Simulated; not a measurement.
Start of a relaxation of (Ba,Pb)TiO3 alloy cell BaPb3Ti4O12 (perovskite start), prepared with a machine-learned potential:

```xyz
20
Lattice="4.3477 3.9267 0.0041 -4.3484 3.9261 -0.0043 0.0007 0.0001 7.8545" Properties=species:S:1:pos:R:3 pbc="T T T"
Ba     0.0888     0.0029     0.0090
Pb     0.3871     0.0013     3.9395
Pb     0.4359     3.9291     0.0136
Pb     0.4161     3.9264     3.9391
Ti     2.3633     1.9324     1.9825
Ti     2.3645     1.9337     5.8950
Ti    -1.9850     1.9992     1.9787
Ti    -1.9841     1.9981     5.8905
O      2.0514     2.0121     0.0079
O      1.9849     1.9640     3.9356
O     -2.2967     1.9193     0.0036
O     -2.3630     1.9681     3.9313
O     -2.3606     3.9290     1.9966
O     -2.3599     3.9291     5.8645
O      2.0332     3.9291     1.9673
O      2.0341     3.9291     5.9008
O     -0.2075     1.9913     1.9837
O     -0.2065     1.9887     5.8844
O     -0.2077     5.8678     1.9833
O     -0.2066     5.8703     5.8848
```

Computed with PBE (plane waves to 420 eV, PAW). Scalar-relativistic, without spin–orbit coupling; the runs are not spin-polarised. Its k-point mesh 4×4×3, Fermi–Dirac width 0.01 eV.

Held fixed: nothing of the cell; free forces relaxed under 0.03 eV/Å.

**Question.** What does it relax into, and how much energy is released?

**Answer.** The energy falls by 0.135 eV, and the end has space group Amm2.

```xyz
20
Lattice="4.7441 3.8624 0.0018 -4.7447 3.8616 -0.0019 -0.0034 0.0001 7.7256" Properties=species:S:1:pos:R:3 pbc="T T T"
Ba     0.2344     0.0025     0.0077
Pb     0.5721     0.0026     3.8706
Pb     0.6122     3.8645     0.0077
Pb     0.5946     3.8646     3.8705
Ti     2.6458     1.9033     1.9397
Ti     2.6440     1.9033     5.8031
Ti    -2.0986     1.9637     1.9378
Ti    -2.1003     1.9638     5.8013
O      2.1991     1.9745     0.0086
O      2.1183     1.9354     3.8713
O     -2.5453     1.8924     0.0068
O     -2.6261     1.9317     3.8695
O     -2.5974     3.8643     1.9583
O     -2.5992     3.8643     5.7808
O      2.1583     3.8647     1.9446
O      2.1566     3.8647     5.7982
O     -0.3540     1.9283     1.9275
O     -0.3557     1.9285     5.8133
O     -0.3542     5.8006     1.9274
O     -0.3560     5.8005     5.8131
```
